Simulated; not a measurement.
Start of a relaxation of MoSe2 on TaS2 (TaS2 trigonal-prismatic (1H); MoSe2 trigonal-prismatic (1H); facing Se atop S, which symmetry holds and which is mostly a maximum against sliding; layers strained to one cell):

```yaml
crystal:
  lattice:
    - [3.31285, 0.00000, 0.00000]
    - [-1.65642, 2.86901, 0.00000]
    - [0.00000, 0.00000, 27.58000]
  atoms:
    - { symbol: S, position: [0.66667, 0.33333, 0.32632] }
    - { symbol: Ta, position: [0.33333, 0.66667, 0.38325] }
    - { symbol: S, position: [0.66667, 0.33333, 0.44017] }
    - { symbol: Se, position: [0.66667, 0.33333, 0.55257] }
    - { symbol: Mo, position: [0.00000, 0.00000, 0.61313] }
    - { symbol: Se, position: [0.66667, 0.33333, 0.67368] }
```

All values below come from PBE+D3(BJ) (plane waves to 420 eV, PAW). Spin–orbit coupling is left out; the runs are not spin-polarised. Its k-point mesh 15×15×1, Fermi–Dirac width 0.05 eV. A dipole correction is on.

Held fixed: the whole cell; free forces relaxed under 0.012 eV/Å.

Question: What does it relax into, and how much energy is released?

Answer: The energy falls by 0.043 eV, and the end has space group P3m1, which the start had and the run cannot lower; the largest move of an atom within the cell is 0.170 Å (Se4).

```yaml
crystal:
  lattice:
    - [3.31285, 0.00000, 0.00000]
    - [-1.65642, 2.86901, 0.00000]
    - [0.00000, 0.00000, 27.58000]
  atoms:
    - { symbol: S, position: [0.66667, 0.33333, 0.32052] }
    - { symbol: Ta, position: [0.33333, 0.66667, 0.37746] }
    - { symbol: S, position: [0.66667, 0.33333, 0.43403] }
    - { symbol: Se, position: [0.66667, 0.33333, 0.55874] }
    - { symbol: Mo, position: [0.00000, 0.00000, 0.61901] }
    - { symbol: Se, position: [0.66667, 0.33333, 0.67937] }
```
